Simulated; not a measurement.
Functionals compared on the (110) surface of rutile IrO2 in its 1x1 cell (cut with top plane O, bottom plane O), outermost plane spacing 0.75 Å in the ideal cut (one of several cuts of this face), with 2 O a cell over the bulk's ratio, in the program (plane waves, PAW). The structure was relaxed with PBE; the other rows are single points on it. Cutoff 420 eV (500 eV for r2SCAN).

Set-up: 20 atoms, Ir6O14, 10.4 Å thick at the start (thin: gaps and levels are the slab's own); mesh 12x6x1; 0.1 eV smearing; dipole correction on; all atoms relaxed; held to the start's symmetry, so lower structures may exist; no spin, no spin-orbit, no U. These notes are the PBE run's.

```tsv
functional	work function of the top face (eV)	rough cost of the single point
PBE	7.49	–
LDA	7.81	about 2.6 core-minutes (a rough figure)
PBEsol	7.51	very roughly 2.6 core-minutes
RPBE	7.37	about 2.3 core-minutes (a rough figure)
r2SCAN	?	very roughly 4 core-minutes
```

### Question
Some entries are withheld; supply them.

### Answer

- r2SCAN, work function of the top face (eV): 7.80

The program is an electronic-structure code.
